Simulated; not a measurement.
Model: C(111) 1x1 surface, 12 top atoms, 3 bilayers, bottom bilayer H-capped and fixed, every top atom capped by H; cell 7.5 x 8.7 Å; about 5 Å thick over the host's atoms, 36 atoms held. The numbers are results of PBE-D3(BJ) (plane waves to 420 eV, PAW), not measurements. k mesh 2 x 1 x 1. The slab states were run without spin polarisation. No spin-orbit coupling. Results hold for this slab, coverage and mesh. All energies are electronic energies at 0 K, without vibrations. Each state was relaxed from one prepared geometry.

End state of this step: SnMe4 exchanges a ligand with a surface C-H group and alkane forms. Atoms near the product:

| atom | x (Å) | y (Å) | z (Å) |
|---|---|---|---|
| C(32) | 2.514 | -0.003 | 6.705 |
| H(46) | 2.511 | -0.004 | 7.813 |
| H(47) | 3.794 | 2.155 | 7.817 |
| C(49) | 3.774 | -2.176 | 6.708 |
| H(62) | 4.086 | -0.483 | 9.862 |
| H(63) | 3.779 | -2.154 | 7.816 |
| C(64) | 5.031 | -0.003 | 6.707 |
| H(78) | 5.034 | -0.003 | 7.814 |
| H(79) | 6.288 | 2.176 | 7.815 |
| H(95) | 6.291 | -2.181 | 7.812 |
| Sn(a0) | 2.509 | -4.361 | 9.082 |
| C(a1) | 4.424 | -4.002 | 10.079 |
| H(a2) | 4.202 | -3.863 | 11.146 |
| H(a3) | 5.089 | -4.866 | 9.966 |
| H(a4) | 4.933 | -3.107 | 9.708 |
| C(a5) | 1.210 | -2.922 | 10.096 |
| H(a6) | 0.172 | -2.986 | 9.747 |
| H(a7) | 1.238 | -3.184 | 11.162 |
| H(a8) | 1.564 | -1.893 | 9.977 |
| C(a9) | 1.881 | -6.198 | 10.085 |
| H(a10) | 0.801 | -6.356 | 9.975 |
| H(a11) | 2.410 | -7.085 | 9.725 |
| H(a12) | 2.109 | -6.062 | 11.151 |
| C(a13) | 4.475 | -0.221 | 10.853 |
| H(a14) | 3.684 | -0.366 | 11.598 |
| H(a15) | 5.327 | -0.866 | 11.093 |
| H(a16) | 4.794 | 0.826 | 10.853 |

Q: What energy does it take to move CH4 into the gas, one a cell, with the surface relaxed behind it, and what are its closest contacts before it leaves?

A: 0.18 eV. Its closest contacts to the rest of the cell: H(62)...H(78) 2.31 Å, H(62)...H(46) 2.63 Å, H(62)...H(63) 2.66 Å.

Here SnMe4 is tetramethyltin.
